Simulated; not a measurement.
Worked example: self-consistent single point of PbF₂ (P1, 3 atoms in the cell) in the unnamed code.

Level of theory: PBE, PAW files (plane waves; the unnamed code).

The change in words: atoms moved at random. Reference geometry:
```yaml
crystal:
  lattice:
    - [0.00000, 2.97000, 2.97000]
    - [2.97000, 0.00000, 2.97000]
    - [2.97000, 2.97000, 0.00000]
  atoms:
    - { symbol: Pb, position: [0.00000, 0.00000, 0.00000] }
    - { symbol: F, position: [0.25000, 0.25000, 0.25000] }
    - { symbol: F, position: [0.75000, 0.75000, 0.75000] }
```

Reference input (self-consistent single point, DFT, PBE, plane waves, PAW files): kpoints.mp_grid.grid = 7 7 7; hamiltonian.xc = pbe; hamiltonian.pseudopotentials = {kind: paw} (an earlier, softer set of the program's PAW files); scf.occupations.method = fermi_dirac; scf.occupations.width = 0.0015 Ry. This run's input differs from it in these lines:

Unnamed-code input:
```diff
@@ -7,5 +7,5 @@
   atoms:
-    - { symbol: Pb, position_ang: [0.00000000, 0.00000000, 0.00000000] }
-    - { symbol: F, position_ang: [1.48500000, 1.48500000, 1.48500000] }
-    - { symbol: F, position_ang: [4.45500000, 4.45500000, 4.45500000] }
+    - { symbol: Pb, position_ang: [-0.01168101, 0.05160078, -0.00274131] }
+    - { symbol: F, position_ang: [1.50323580, 1.44941049, 1.45220229] }
+    - { symbol: F, position_ang: [4.44844818, 4.43899170, 4.49053902] }
 kpoints:
```

The program printed (abridged):

```
SCF iter   1: F=—  HF=-13527.800239 eV  |F-HF|=—  |Δ(HF+E_count)|=         —  Δρ=7.29e-2  dr2=2.33e0  ethr=3.10e-3  ⟨swp⟩=6.5  Hψ=16633  notcnv=0
all-band conjugate gradients solve this SCF's bands
preconditioner: auto → none
SCF iter   2: F=—  HF=-13527.272690 eV  |F-HF|=—  |Δ(HF+E_count)|=   5.28e-1  Δρ=4.55e-2  dr2=8.18e-1  ethr=3.10e-3  ⟨swp⟩=3.0  Hψ=8255  notcnv=0
   [... lines left out ...]
SCF iter   5: F=—  HF=-13527.118060 eV  |F-HF|=—  |Δ(HF+E_count)|=   4.34e-3  Δρ=2.54e-4  dr2=1.53e-5  ethr=1.86e-5  ⟨swp⟩=2.3  Hψ=5035  notcnv=0
SCF iter   6: F=—  HF=-13527.118073 eV  |F-HF|=—  |Δ(HF+E_count)|=   1.32e-5  Δρ=1.87e-4  dr2=1.30e-5  ethr=5.47e-8  ⟨swp⟩=2.0  Hψ=5504  notcnv=0
SCF iter   7: F=—  HF=-13527.118070 eV  |F-HF|=—  |Δ(HF+E_count)|=   2.75e-6  Δρ=6.13e-5  dr2=1.34e-6  ethr=4.65e-8  ⟨swp⟩=2.0  Hψ=5426  notcnv=0
SCF iter   8: F=-13527.118070 eV  HF=-13527.118070 eV  |F-HF|=1.30e-9  |Δ(HF+E_count)|=   2.29e-7  Δρ=6.96e-6  dr2=1.56e-8  ethr=3.57e-10  ⟨swp⟩=4.2  Hψ=15040  notcnv=0
SCF 1 converged in 8 iterations: F = -13527.118070 eV  dr2 = 1.56e-8
Free energy (F): -13527.118070 eV
Internal energy: -13527.118070 eV  (E = F + TS)
E sigma→0 (E₀):  -13527.118070 eV
Fermi energy:    7.287798 eV
--- Forces (eV/Å), atoms counted from 1 ---
  atom   1  Pb     0.00931124    -0.11650103     0.01394491
  atom   2  F     -0.05654503     0.09705960     0.13631523
  atom   3  F      0.04721583     0.01952077    -0.15026245
--- Stress (GPa, compression-positive) ---
        2.353736       0.546229       0.161069
        0.546229       2.391252      -0.213359
        0.161069      -0.213359       2.385127
  P = ⅓ Tr σ = 2.3767 GPa (23.767 kbar)
  The stress holds the Pulay correction. Without it, at fixed plane waves, as pw.x and ABINIT print it: P = 2.1105 GPa
```

The run converged in 8 iterations. Against the reference run the free energy goes up by 3.5 meV/atom, the pressure goes from 2.19 to 2.38 GPa, the largest force goes from 0.000 to 0.177 eV/Å and the gap on the mesh goes from 4.473 to 4.437 eV.

The starting cell has typed, rounded lattice constants, without a prior relaxation at this level. For this run, on top of that: atoms moved at random. Spin-orbit coupling is off. The unnamed code's pressure includes its estimate of the finite-basis (Pulay) stress.
